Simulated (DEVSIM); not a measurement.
Structure: Cr/Ta2O5/p-Si capacitor, at 300 K.

Layer 1 from the left is Ta2O5, thickness (nm) 1.00. Layer 2 from the left is Si, thickness (nm) 6400, Na (cm⁻³) 8.1e15.

Metal gate on the left, work function 4.5 eV. Fixed charge at the semiconductor interface 8.2e10 cm⁻² (in units of +e); interface traps 1.4e12 cm⁻² eV⁻¹, uniform in energy, neutral level at 0.3 of the gap above the valence band.

The device is made up for the run: typed textbook-type constants, with dimensions and the other settings drawn at random. Values at 300 K.

Ta2O5: gap (eV) 4.4, affinity (eV) 3.3, permittivity 24. Si: gap (eV) 1.124, affinity (eV) 4.05, permittivity 11.7, Nc (cm⁻³) 2.86e19, Nv (cm⁻³) 3.1e19.

Model (solved in DEVSIM): 1D Poisson equation in equilibrium, Boltzmann statistics, complete ionisation; no quantum confinement or tunnelling. Metal contacts follow the ideal Schottky-Mott rule: no Fermi-level pinning, no interface dipoles.

**Question.** What does the simulation give for the flat-band voltage, the minimum of the low-frequency capacitance?

**Answer.** flat-band voltage -0.46 V; minimum of the low-frequency capacitance 0.257 μF/cm².
